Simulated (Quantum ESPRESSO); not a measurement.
## Short convergence ladders for SrGaGe (P-6m2, 3 atoms in the cell)

```
CELL_PARAMETERS angstrom
      4.25660     0.00000     0.00000
     -2.12830     3.68633     0.00000
      0.00000     0.00000     4.69756
ATOMIC_POSITIONS crystal
  Sr 0.00000 0.00000 0.00000
  Ga 0.33333 0.66667 0.50000
  Ge 0.66667 0.33333 0.50000
```

Base method: LDA (PZ), GBRV 1.5 ultrasoft (LDA) pseudopotentials (plane waves; Quantum ESPRESSO).

Base settings: ecutwfc = 50 Ry; ecutrho = 250 Ry; occupations = smearing; smearing = gauss; degauss = 0.0073499 Ry; potentials = {Sr: sr_lda_v1.uspp.F.UPF, Ga: ga_lda_v1.4.uspp.F.UPF, Ge: ge_lda_v1.4.uspp.F.UPF}; K_POINTS = automatic 4 4 3 0 0 0; conv_thr = 1e-10 Ry; mixing_beta = 0.7.

**Zone-centre phonons against the cutoff**

In this ladder: ph.x.tr2_ph = 1e-14; ph.x.fildyn = dyn.G; dynmat.x.fildyn = dyn.G; dynmat.x.asr = crystal. Moved along: ecutrho.

The mesh stays at the base's, so the ladder's end is converged at best in this setting alone.

Frequencies are those of the unrelaxed cell, without the LO-TO term of polar crystals.

Only quantities that move along the ladder and can be compared are tabulated.

| ecutwfc | lowest optical frequency (cm⁻¹) |
|---|---|
| 25 Ry | -13.9 |
| 35 Ry | -9.3 |
| 50 Ry | 7.8 |
| 75 Ry | 4.4 |

Negative values stand for imaginary frequencies.

Coarsest ecutwfc that holds the lowest optical frequency within 10 cm⁻¹ of the last step, with all finer ones: 50 Ry; the step before is off by 14 cm⁻¹.

**Zone-centre phonons against the SCF threshold**

In this ladder: ph.x.tr2_ph = 1e-14; ph.x.fildyn = dyn.G; dynmat.x.fildyn = dyn.G; dynmat.x.asr = crystal.

The mesh stays at the base's, so the ladder's end is converged at best in this setting alone.

Frequencies are those of the unrelaxed cell, without the LO-TO term of polar crystals.

Only quantities that move along the ladder and can be compared are tabulated.

| conv_thr | highest zone-centre frequency (cm⁻¹) | lowest optical frequency (cm⁻¹) |
|---|---|---|
| 7.3e-05 Ry | 225.6 | 75.8 |
| 7.3e-07 Ry | 269.9 | 10.0 |
| 7.3e-09 Ry | 271.4 | 32.5 |
| 7.3e-13 Ry | 269.6 | 8.3 |

Coarsest conv_thr that holds the highest zone-centre frequency within 5 cm⁻¹ of the last step, with all finer ones: 7.3e-07 Ry; the step before is off by 44 cm⁻¹.

Coarsest conv_thr that holds the lowest optical frequency within 10 cm⁻¹: 1e-10 Ry. 7.3e-09 Ry is still off by 24 cm⁻¹, while the 50 Ry run of the cutoff ladder, made at 1e-10 Ry with otherwise the same settings, gives 7.8 cm⁻¹, close to the last step. The 10.0 cm⁻¹ at 7.3e-07 Ry is close by chance, since the next finer threshold moves away again.

On the base run: the starting cell comes from a database of computed structures (which also holds hypothetical and non-ambient phases and stackings), without a prior relaxation at this level. Its lattice was rescaled by up to half a per cent. Without a gap this mesh is coarse (it stands for a supercell whose shortest vector is 14 Å).
